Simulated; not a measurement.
# Cu on the Zn site in kesterite Cu2ZnSnS4

The numbers are results of PBE, PAW (plane waves to 420 eV), not measurements. Set-up: 64-site cell; 2×2×2 shifted k-points; start: the Zn site; no spin–orbit coupling; no Hubbard U; the functional nearly closes the host's gap (0.05 eV); finite-size errors of tenths of an eV.

Neighbours after relaxation, in Å: of the Cu atom: S 2.31, S 2.31, S 2.31, S 2.31.

```csv
charge,moment (μB),largest move off a lattice site (Å)
0†,fractional,0.06
```

† Not settled in this cell: fractional moment. Only the neutral charge was run, so there is no charge-transition level to give.

All states together cost about 110 core-minutes (a rough figure).
